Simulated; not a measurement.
SnS2: two layers a cell, second turned by 180° and not shifted, start P6_3/mmc

The parent structure is SnS$_{2}$ in the CdI2 type structure (space group P-3m1, No. 164; a = 3.6694 Å, c = 5.8062 Å; layered, stacked along the Cartesian z axis).

Now apply this change: the layers are restacked (two layers a cell, second turned by 180° and not shifted, start P6_3/mmc; a/√3 is a third of the long diagonal of a hexagonal layer's cell, and shifts in brackets are in units of the in-plane vectors) and relaxed.

All numbers come from PBE-D3(BJ), PAW, 420 eV (no spin-orbit coupling). k-mesh 10×10×3 (Γ-centred); smearing 0.05 eV (Fermi–Dirac), for the changed cell.

The volume per atom increases by 2.925 Å³ to 25.49 Å³ and the density drops by 0.51 g/cm³ (4.48 g/cm³ → 3.97 g/cm³). The shortest interatomic distance is nearly the same (2.583 Å against 2.581 Å) and the energy grows by 31 meV/atom. The band gap increases by 0.03 eV, from 1.27 eV to 1.30 eV and the gap character (in this cell's own zone, which can be folded) comes out as indirect, k = (0.200, 0.200, 0) in the run's primitive reciprocal basis → M.

Cost of the whole job for the changed cell (relaxation, final SCF and bands): around 110 core-seconds (rough).

Stability against distortions was not tested. Labels are those of the standard path for the cell's own space group.
